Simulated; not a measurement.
For CsCl-type TlI (high-temperature phase), PBEsol+SOC (PAW) gives:

| Property | Result |
|---|---|
| lattice constant a | 4.124 Å |
| bulk modulus B0 | 23.5 GPa |
| band gap at the measured cell | 0.69 eV |

Question: What does r²SCAN (PAW) give for the same quantities?

Answer: 
- lattice constant a: 4.245 Å (rises by 2.9 %)
- bulk modulus: 20.0 GPa (shrinks by 15 %)
- band gap at the measured cell: 1.98 eV (rises by 1.29 eV)

Changes are worked out from the printed values.

Unless a cell is named, each level is at its own relaxed cell (PBEsol+SOC 35.06, r²SCAN 38.24 Å³/atom).

Levels without +SOC leave out spin–orbit coupling, which shifts energies and cells of such heavy elements.

Spin–orbit coupling is included only where a level's name says +SOC; with heavier elements it mostly lowers gaps and can invert bands. Density-functional gaps are differences of (generalised) Kohn–Sham levels.

The program's density-functional and Hartree–Fock values are scalar-relativistic unless marked +SOC, with PAW data made under PBE.
